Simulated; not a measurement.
Band offset of AlN/ZnO (10-10) on AlN by the potential line-up, from a (10-10) superlattice of 4 layers of AlN and 4 of ZnO (both in the wurtzite type), in-plane lattice that of AlN strained by +2 %; the cell holds Al8N8Zn8O8. Offsets are the edge of ZnO less that of AlN.

Levels used, each named beside its values: PBE (plane waves to 420 eV, PAW); HSE06 (plane waves to 420 eV, PAW); HSE06 with spin-orbit coupling (plane waves to 420 eV, PAW). Geometries and values that name no level are of the first. Values not marked SOC have no spin–orbit coupling; PBE gaps are too small against experiment. Its k-point mesh 8×5×1, Fermi–Dirac width 0.01 eV. HSE06 ran on meshes of its own (5×3×1, 6×4×4, 5×3×3); its edges and gaps are taken over the mesh and over extra points off it, mostly where PBE has its edges.

```csv
quantity (eV),AlN,ZnO
valence edge over the bulk's mean potential (HSE06),2.459,2.150
conduction edge over the same (HSE06),7.627,4.597
```

In the superlattice the mean electrostatic potential energy in ZnO lies -0.059 eV against that in AlN (PBE).

Task: Work out the offsets and the type of alignment.

Result: Valence: 2.150 − (2.459) + (-0.059) = -0.37 eV. Conduction: 4.597 − (7.627) + (-0.059) = -3.09 eV. The junction is type II (staggered).
